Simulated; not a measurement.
AlP (Imm2), PBE with spin-orbit coupling, rigid bands: Condition of this run: uniaxial stress along [110] of 4.2 GPa (compression positive) (the target of the relaxation). band gap 1.29 eV, N_c = 1.21e19 cm⁻³ and N_v = 2.18e19 cm⁻³ at 300 K, conductivity masses along x (a = (-0.05, 2.69, 2.78) Å; b = (2.69, -0.05, 2.78) Å; c = (2.65, 2.65, 0.00) Å) of 0.396 mₑ (electrons) and 0.366 mₑ (holes). Take k_BT = 0.02585 eV.

What thermal injection velocity √(2k_BT/πm) limits a ballistic channel along the direction named?

8.55e6 cm/s for electrons and 8.89e6 cm/s for holes, a ratio of √(m_h/m_e) = 0.961, for dilute carriers.

Find the intrinsic carrier density and the intrinsic Fermi level.

n_i = √(N_c N_v) exp(−E_g/2k_BT) = 1.62e19 × exp(−24.95) = 2.4e8 cm⁻³. The level lies (k_BT/2) ln(N_v/N_c) = 8 meV from mid-gap (positive towards the conduction band). Each 0.1 eV added to the gap lowers n_i by a factor of 6.9.

A film of it is 5 nm thick, with its normal along the direction named. Estimate the confinement energies in an infinite well.

ħ²π²/(2m t²) = 0.376 eV·nm²/(m/mₑ × t²) gives 38.0 meV for electrons and 41.1 meV for holes, so the gap would widen to about 1.37 eV. Finite barriers and nonparabolic bands lower this, and with several valleys or bands the heaviest mass along the normal sets the lowest level, not this average.

Rigid, parabolic bands with the computed gap; masses take one relaxation time for all states. Geometry: cell and atoms relaxed with PBEsol.
